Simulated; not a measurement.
Diamond-type Si, lowered to Imma symmetry by stress (not the high-pressure Imma phase), r2SCAN with spin-orbit coupling, rigid bands run with an electronic-structure code: Condition of this run: biaxial stress in (110) of 3.6 GPa (compression positive) (the target of the relaxation). band gap 0.42 eV, N_c = 1.70e19 cm⁻³ and N_v = 7.97e18 cm⁻³ at 300 K, conductivity masses along z (a = (0.03, 2.71, 2.66) Å; b = (2.71, 0.03, 2.66) Å; c = (2.75, 2.75, 0.00) Å) of 2.55 mₑ (electrons) and 0.336 mₑ (holes). Take k_BT = 0.02585 eV.

Problem. What built-in voltage has an abrupt junction with N_A = 1e17 and N_D = 1e18 cm⁻³, all dopants ionised?

Solution. V_bi = E_g/e − (k_BT/e) ln(N_c N_v/(N_A N_D)) = 0.42 − 0.02585 × 7.21 = 0.23 V. It follows the computed gap one for one.

Problem. What thermal injection velocity √(2k_BT/πm) limits a ballistic channel along the direction named?

Solution. 3.37e6 cm/s for electrons and 9.28e6 cm/s for holes, a ratio of √(m_h/m_e) = 0.363, for dilute carriers.

Problem. Find the intrinsic carrier density and the intrinsic Fermi level.

Solution. n_i = √(N_c N_v) exp(−E_g/2k_BT) = 1.16e19 × exp(−8.12) = 3.5e15 cm⁻³. The level lies (k_BT/2) ln(N_v/N_c) = -10 meV from mid-gap (positive towards the conduction band). Each 0.1 eV added to the gap lowers n_i by a factor of 6.9.

Rigid, parabolic bands with the computed gap; masses take one relaxation time for all states. Geometry: cell and atoms relaxed with PBEsol.
